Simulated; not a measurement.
System: antifluorite Na2S. Method: LDA (plane waves, PAW).

Run with plane-wave cutoff 520 eV, 12×12×12 k mesh, perturbation theory, force constants from a 4×4×4 q mesh, scalar-relativistic PAW data made under PBE.

Question: What does this level give for the zero-point energy?

Answer: 
* **zero-point energy**: 0.033 eV/atom
